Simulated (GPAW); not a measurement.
Band structure of Cd (C2/m, 2 atoms in the cell).

```xyz
2
Lattice="2.9585 0.0000 0.0000 -1.4792 2.5621 0.0000 0.0000 0.0000 5.8859" Properties=species:S:1:pos:R:3 pbc="T T T"
Cd     0.0001     1.6856     1.4754
Cd     1.4792     0.8765     4.4105
```

Level of theory: PBE, GPAW PAW datasets PBE (gpaw-data 1.0.1) (plane waves; GPAW 25.7.0).

Settings: mode = pw; ecut = 600 eV; xc = PBE; kpts = 8 8 4; mesh shift (steps) = 0 0 0; occupations.name = methfessel-paxton; occupations.width = 0.2 eV; occupations.order = 1; nbands = -8; convergence.density = 1e-05 e/electron; symmetry.symmorphic = false; symmetry.tolerance = 0.0005; maxiter = 150; bandpath_npoints = 80.

The starting cell comes from a database of computed structures (which also holds hypothetical and non-ambient phases and stackings), without a prior relaxation at this level. Its atoms were displaced at random from the sites of space group no. 194.

Levels in eV from the Fermi level, bands 9 to 16:
```csv
point,9,10,11,12,13,14,15,16
Γ,-8.56,-8.40,-8.39,-3.55,-3.05,8.88,13.32,14.23
M,-8.07,-8.05,-2.08,-1.58,1.70,2.81,3.06,5.06
K,-8.55,-8.53,0.36,0.38,0.71,4.12,4.53,4.57
A,-8.47,-8.47,-7.25,-7.22,2.81,2.85,14.50,14.50
L,-8.06,-8.06,-1.40,-1.40,0.25,0.25,7.30,7.32
H,-8.45,-8.45,1.29,1.29,1.70,1.70,1.96,1.98
```

Bands cross the Fermi level along this path, so the cell is metallic at this level.
